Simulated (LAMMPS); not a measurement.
Cu (fcc) with 25 % of Cu sites Ni at 2030 K and zero pressure, started from the melt, with several potentials, in cells of their own sizes.

Interatomic potentials used:
- EAM-type CuNi.eam.alloy: classical MD, pair style eam/alloy, file CuNi.eam.alloy (LAMMPS); Onat and Durukanoglu, J Phys Cond Matt, 26, 035404 (2014)
- EAM-type smf7: classical MD, pair style eam, the elements' _smf7.eam files (smf7) (LAMMPS); Foiles, Phys Rev B 32, 7685 (1985)
- EAM-type universal-3 set of Foiles, Baskes and Daw: classical MD, pair style eam, the elements' _u3.eam files (universal-3 set of Foiles, Baskes and Daw) (LAMMPS); Foiles et al, Phys Rev B, 33, 7983 (1986)

| potential | state | volume | first peak of g(r), Cu-Ni | coordination number of Cu by Ni | self-diffusion coefficient of Cu (not corrected for cell size) | mean phonon frequency | rough cost (ms per atom and simulated ps) |
|---|---|---|---|---|---|---|---|
| EAM-type CuNi.eam.alloy | liquid | 13.834 ± 0.001 Å³/atom | 2.48 Å, height 2.4 | 3.22 (counted to 3.54 Å) | (7.6 ± 0.1) × 10^-5 cm²/s | 4.4 THz | 1 to 3 |
| EAM-type smf7 | liquid | 14.483 ± 0.005 Å³/atom | 2.48 Å, height 2.4 | 2.99 (counted to 3.50 Å) | (9.34 ± 0.09) × 10^-5 cm²/s | 4.2 THz | 1 to 3 |
| EAM-type universal-3 set of Foiles, Baskes and Daw | liquid | 14.0926 ± 0.0008 Å³/atom | 2.46 Å, height 2.5 | 3.18 (counted to 3.54 Å) | (8.59 ± 0.09) × 10^-5 cm²/s | 4.2 THz | 0.3 to 1 |

Costs are rough: whole-run CPU time with set-up and analysis, from shared machines, in bands a factor of about three wide.

Caution: a run this short can hold a crystal over, or a liquid under, the potential's own melting point, which these runs don't give.

States go by the mean squared displacement: a species diffuses where it passes 1.5 Å², still rises and gives D over 1e-6 cm²/s; a crystal has left its structure where atoms lie 0.35 Å off their sites on average or a cubic box changes its shape by 3 %, or the axial ratios of another lie 8 % off the starting cell's, which the potential's own relaxation can also do.

Errors of D are the spread over four groups of atoms in one short run; a floor of about 5 %, a picked value, is safer.

Uncertainties are statistical and leave out the potential's own error.
